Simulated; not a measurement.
Terminations of the (111) surface of fcc Ir, measured from the surface 'clean 1x1'. Atoms come from or go to: Ag: fcc Ag, Au: fcc Au, Fe: bcc Fe, ferromagnetic, Ge: germanium, Ir: fcc Ir, Mo: bcc Mo, Sn: beta tin, Ta: bcc Ta, Ti: hcp Ti, W: bcc W, Zn: hcp Zn. ΔE is the energy of forming the row's surface from that one (negative: more stable at these reservoirs); the vacuum level's shift is aligned on the shared bottom. No zero-point or thermal terms. These are constructed structures in small cells; real faces may alloy, dewet or reconstruct in larger ones, and not all known structures of the face are among them. Slabs of about 11 Å, Fermi-Dirac smearing of 0.1 eV. Bottom of the slabs: a bare face, its two planes held. Relaxed from the named starts with such symmetry as they have, on meshes of like density; energies extrapolated to zero smearing; spin only where a row says so; no spin-orbit coupling, no U. Brackets mark spin-polarised runs, whose order is one that fits the cell. A dash marks a value that is undefined for that row (no clear gap, or no work function of a gapped slab) or was not read reliably on its mesh.

Level of theory: PBE (plane waves to 420 eV, PAW).

```json
[
 {"surface": "a layer of Ta in place of the second plane", "atoms added per 1x1": "-1 Ir, +1 Ta", "ΔE per 1x1 (eV)": "-0.96", "shift of the vacuum level (eV)": "-0.64", "work function (eV)": "4.83"},
 {"surface": "a pseudomorphic layer of Ge in the other hollow", "atoms added per 1x1": "+1 Ge", "ΔE per 1x1 (eV)": "(withheld)", "shift of the vacuum level (eV)": "-1.11", "work function (eV)": "4.41"},
 {"surface": "(√3x√3)R30° surface alloy, Ag on one Ir site of the top plane", "atoms added per 1x1": "+0.333 Ag, -0.333 Ir", "ΔE per 1x1 (eV)": "(withheld)", "shift of the vacuum level (eV)": "-0.33", "work function (eV)": "5.17"},
 {"surface": "a layer of Zn in place of the second plane", "atoms added per 1x1": "-1 Ir, +1 Zn", "ΔE per 1x1 (eV)": "-0.43", "shift of the vacuum level (eV)": "0.14", "work function (eV)": "5.63"},
 {"surface": "a layer of Fe in place of the second plane [spin, 2.9 μB a cell]", "atoms added per 1x1": "+1 Fe, -1 Ir", "ΔE per 1x1 (eV)": "-0.31", "shift of the vacuum level (eV)": "-0.20", "work function (eV)": "5.28"},
 {"surface": "one row in 2 of the top plane missing", "atoms added per 1x1": "-0.5 Ir", "ΔE per 1x1 (eV)": "(withheld)", "shift of the vacuum level (eV)": "-0.92", "work function (eV)": "4.58"},
 {"surface": "(√3x√3)R30° surface alloy, Ti on one Ir site of the top plane", "atoms added per 1x1": "-0.333 Ir, +0.333 Ti", "ΔE per 1x1 (eV)": "(withheld)", "shift of the vacuum level (eV)": "-0.47", "work function (eV)": "5.03"},
 {"surface": "a layer of W in place of the second plane", "atoms added per 1x1": "-1 Ir, +1 W", "ΔE per 1x1 (eV)": "-0.68", "shift of the vacuum level (eV)": "-0.61", "work function (eV)": "4.86"},
 {"surface": "(√3x√3)R30° surface alloy, Sn on one Ir site of the top plane", "atoms added per 1x1": "-0.333 Ir, +0.333 Sn", "ΔE per 1x1 (eV)": "-0.41", "shift of the vacuum level (eV)": "-1.17", "work function (eV)": "4.34"},
 {"surface": "a layer of Au in place of the third plane", "atoms added per 1x1": "+1 Au, -1 Ir", "ΔE per 1x1 (eV)": "0.75", "shift of the vacuum level (eV)": "0.20", "work function (eV)": "5.61"},
 {"surface": "a pseudomorphic layer of Sn in the other hollow", "atoms added per 1x1": "+1 Sn", "ΔE per 1x1 (eV)": "0.48", "shift of the vacuum level (eV)": "-1.95", "work function (eV)": "3.57"},
 {"surface": "a layer of Mo in place of the second plane", "atoms added per 1x1": "-1 Ir, +1 Mo", "ΔE per 1x1 (eV)": "-0.77", "shift of the vacuum level (eV)": "-0.61", "work function (eV)": "4.86"}
]
```

Some entries are withheld; supply them.


- a pseudomorphic layer of Ge in the other hollow, ΔE per 1x1 (eV): -0.55
- (√3x√3)R30° surface alloy, Ag on one Ir site of the top plane, ΔE per 1x1 (eV): 0.07
- one row in 2 of the top plane missing, ΔE per 1x1 (eV): 0.58
- (√3x√3)R30° surface alloy, Ti on one Ir site of the top plane, ΔE per 1x1 (eV): -0.71
